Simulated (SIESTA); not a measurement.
## SIESTA run on AgGaS2 (I-42d, 8 atoms in the cell): self-consistent single point

Level of theory: GGA PBE, numerical atomic orbitals DZP, PseudoDojo PBE standard norm-conserving potentials (rewritten from UPF to PSML) (SIESTA 5.4.2).

This input was run:

```
# files in the folder: Ga.psml Ag.psml S.psml (PseudoDojo PBE standard)
SystemName  AgGaS2
SystemLabel AgGaS2

NumberOfAtoms                8
NumberOfSpecies              3
%block ChemicalSpeciesLabel
  1 31 Ga
  2 47 Ag
  3 16 S
%endblock ChemicalSpeciesLabel
LatticeConstant              1.0 Ang
%block LatticeVectors
    -2.943648000    2.943648000    5.263815000
     2.943648000   -2.943648000    5.263815000
     2.943648000    2.943648000   -5.263815000
%endblock LatticeVectors
AtomicCoordinatesFormat      Bohr
%block AtomicCoordinatesAndAtomicSpecies
     0.000000000    0.000000000    9.947168721  1
     5.562688527    0.000000000    4.973584360  1
     0.000000000    0.000000000    0.000000000  2
    -0.000000000    5.562688527    4.973584360  2
     2.336329181    2.781344264   12.433960901  3
     2.781344264   -2.336329181    7.460376541  3
     3.226359346    2.781344264    2.486792180  3
     2.781344264    7.899017709   -2.486792180  3
%endblock AtomicCoordinatesAndAtomicSpecies

XC.functional                GGA
XC.authors                   PBE
PAO.BasisSize                DZP
PAO.EnergyShift              0.005 Ry
MeshCutoff                   300 Ry
%block kgrid.MonkhorstPack
    4   0   0  0.0
    0   4   0  0.0
    0   0   4  0.0
%endblock kgrid.MonkhorstPack
OccupationFunction           FD
ElectronicTemperature        20.0 meV

MaxSCFIterations             150
SCF.Mixer.Method             Pulay
SCF.Mixer.Weight             0.25
SCF.Mixer.History            6
SCF.DM.Tolerance             1.0E-04
Diag.ParallelOverK           true
WriteForces                  true
Charge.Mulliken              end
```

Output, abridged:

```
reinit: Reading from file input.fdf

reinit: System Name: AgGaS2
reinit: System Label: AgGaS2

coor:   Atomic-coordinates input format  =     Cartesian coordinates
coor:                                            (in Bohr units)

siesta: Atomic coordinates (Bohr) and species
siesta:      0.00000   0.00000   9.94717  1        1
siesta:      5.56269   0.00000   4.97358  1        2
siesta:      0.00000   0.00000   0.00000  2        3
siesta:     -0.00000   5.56269   4.97358  2        4
siesta:      2.33633   2.78134  12.43396  3        5
siesta:      2.78134  -2.33633   7.46038  3        6
siesta:      3.22636   2.78134   2.48679  3        7
siesta:      2.78134   7.89902  -2.48679  3        8

siesta: System type = bulk

initatomlists: Number of atoms, orbitals, and projectors:      8   126   144

siesta: ******************** Simulation parameters ****************************
redata: Spin configuration                          = none
redata: Time-Reversal Symmetry                      = T
redata: Number of Atomic Species                    =        3
redata: Mesh Cutoff                                 =   300.0000 Ry
redata: Net charge of the system                    =     0.0000 |e|
redata: Min. number of SCF Iter                     =        0
redata: Max. number of SCF Iter                     =      150
redata: SCF convergence failure will abort job
redata: SCF mix quantity                            = Hamiltonian
redata: Mix DM or H after convergence               =   F
redata: Recompute H after scf cycle                 =   F
redata: Mix DM in first SCF step                    =   T
redata: No kicks to SCF
redata: DM Mixing Weight for Kicks                  =     0.5000
redata: Require Harris convergence for SCF          =   F
redata: Harris energy tolerance for SCF             =     0.000100 eV
redata: Require DM convergence for SCF              =   T
   [... lines left out ...]
diag: Parallel distribution                         =     1 x     1
diag: Used triangular part                          = Lower
diag: Absolute tolerance                            =  0.100E-15
diag: Orthogonalization factor                      =  0.100E-05
diag: Memory factor                                 =  1.0000

superc: Internal auxiliary supercell:     5 x     5 x     5  =     125
superc: Number of atoms, orbitals, and projectors:   1000  15750  18000

                        Single-point calculation

superc: Internal auxiliary supercell:     5 x     5 x     5  =     125
superc: Number of atoms, orbitals, and projectors:   1000  15750  18000

outcell: Unit cell vectors (Ang):
       -2.943648    2.943648    5.263815
        2.943648   -2.943648    5.263815
        2.943648    2.943648   -5.263815

outcell: Cell vector modules (Ang)   :    6.711026    6.711026    6.711026
outcell: Cell angles (23,13,12) (deg):    127.9672    127.9672     76.6782
outcell: Cell volume (Ang**3)        :    182.4452
new_DM -- step:     1
Initializing Density Matrix...

Attempting to read DM from file... Failed...
DM filled with atomic data:

InitMesh: MESH = 64 x 64 x 54 = 221184
InitMesh: Mesh cutoff (required, used) =   300.000   342.634 Ry

stepf: Fermi-Dirac step function
        iscf     Eharris(eV)        E_KS(eV)     FreeEng(eV)     dDmax    Ef(eV) dHmax(eV)
   scf:    1   -13753.663124   -13783.681662   -13783.683740  1.524987 -3.509400 16.516273
   scf:    2   -13800.319777   -13796.279328   -13796.279328  0.408679 -4.118852  3.239760
   scf:    3   -13796.792096   -13796.568325   -13796.568325  0.028969 -4.197168  1.728638
   scf:    4   -13796.673231   -13796.640903   -13796.640903  0.025425 -4.302131  0.316920
   scf:    5   -13796.648096   -13796.645386   -13796.645386  0.008615 -4.351343  0.033222
   scf:    6   -13796.645542   -13796.645499   -13796.645499  0.001291 -4.345369  0.013107
   scf:    7   -13796.645540   -13796.645528   -13796.645528  0.001405 -4.348898  0.003016
   scf:    8   -13796.645532   -13796.645530   -13796.645530  0.000112 -4.349066  0.001946
   scf:    9   -13796.645531   -13796.645531   -13796.645531  0.000101 -4.348690  0.000175
   scf:   10   -13796.645531   -13796.645531   -13796.645531  0.000016 -4.348709  0.000113
SCF Convergence by DM+H criterion
max |DM_out - DM_in|         :     0.0000158651
max |H_out - H_in|      (eV) :     0.0001130798
SCF cycle converged after 10 iterations

Using DM_out to compute the final energy and forces

siesta: E_KS(eV) =           -13796.6455

siesta: E_KS - E_eggbox =    -13796.6455

siesta: Atomic forces (eV/Ang):
     1   -0.002554   -0.002844    0.001577
     2   -0.002844   -0.002554    0.001577
     3    0.000399    0.000151   -0.000147
     4    0.000151    0.000399   -0.000147
     5    0.250725    0.001035    0.000141
     6    0.002328   -0.248795   -0.001914
     7   -0.248795    0.002328   -0.001914
     8    0.001035    0.250725    0.000141
   Tot    0.000445    0.000444   -0.000686
   Max    0.250725
   Res    0.101976    sqrt( Sum f_i^2 / 3N )
   Max    0.250725    constrained

Stress tensor Voigt[x,y,z,yz,xz,xy] (kbar):        8.88        8.88        4.65        0.64        0.64        0.05
(Free)E + p*V (eV/cell)   -13797.4959
Target enthalpy (eV/cell)   -13796.6455

siesta: Program's energy decomposition (eV):
siesta: Ebs     =     -1970.651225
siesta: Eions   =     17724.391025
siesta: Ena     =      1900.959833
siesta: Ekin    =      6724.048045
siesta: Enl     =     -2022.788085
siesta: Eso     =         0.000000
siesta: Edftu   =         0.000000
siesta: DEna    =        63.572882
siesta: DUscf   =         2.271788
siesta: DUext   =         0.000000
siesta: Ex      =     -2581.577996
siesta: Ec      =      -158.740972
siesta: Exc     =     -2740.318968
siesta: Eharris =    -13796.645531
siesta: Etot    =    -13796.645531
siesta: FreeEng =    -13796.645531

siesta: Atomic forces (eV/Ang):
siesta:      1   -0.002554   -0.002844    0.001577
siesta:      2   -0.002844   -0.002554    0.001577
siesta:      3    0.000399    0.000151   -0.000147
siesta:      4    0.000151    0.000399   -0.000147
siesta:      5    0.250725    0.001035    0.000141
siesta:      6    0.002328   -0.248795   -0.001914
siesta:      7   -0.248795    0.002328   -0.001914
siesta:      8    0.001035    0.250725    0.000141
siesta: ----------------------------------------
   [... lines left out ...]
siesta: Cell volume =        182.445166 Ang**3
siesta:          -7.46780616        -11.11831546  kBar
   [... lines left out ...]
              0.276   1.829   1.837   1.844   1.837   1.869   0.104   0.101

              0.096   0.101   0.080
   4 18.981   1.984   0.654  -0.116   2.002   2.001   2.002   0.276   0.204
              0.276   1.829   1.837   1.844   1.837   1.869   0.104   0.101

              0.096   0.101   0.080

Species: S
Atom  Qatom  Qorb
               3s      3s      3py     3pz     3px     3py     3pz     3px
               3Pdxy   3Pdyz   3Pdz2   3Pdxz   3Pdx2-y2
   5  6.178   1.661   0.088   1.273   1.270   1.292   0.147   0.168   0.135
              0.035   0.033   0.019   0.032   0.024
   6  6.178   1.661   0.088   1.292   1.270   1.273   0.135   0.168   0.147
              0.035   0.032   0.019   0.033   0.024
   7  6.178   1.661   0.088   1.273   1.270   1.292   0.147   0.168   0.135
              0.035   0.033   0.019   0.032   0.024
   8  6.178   1.661   0.088   1.292   1.270   1.273   0.135   0.168   0.147
              0.035   0.032   0.019   0.033   0.024

mulliken: Qtot =       88.000

Mulliken Atomic Populations:
Atom #   charge [q] valence [e]  Species
     1     0.337107   12.662893  Ga
     2     0.337107   12.662893  Ga
     3     0.018870   18.981130  Ag
     4     0.018870   18.981130  Ag
     5    -0.178037    6.178037  S
     6    -0.177940    6.177940  S
     7    -0.177940    6.177940  S
     8    -0.178037    6.178037  S
 Total    -0.000000
```

The run converged in 10 iterations.

The starting cell has typed, rounded lattice constants, without a prior relaxation at this level. Its lattice was rescaled by a random factor within 2.5 % of one. Values carry the incompleteness of an atom-centred basis.

Cost on one core of a shared machine: roughly 40 s.
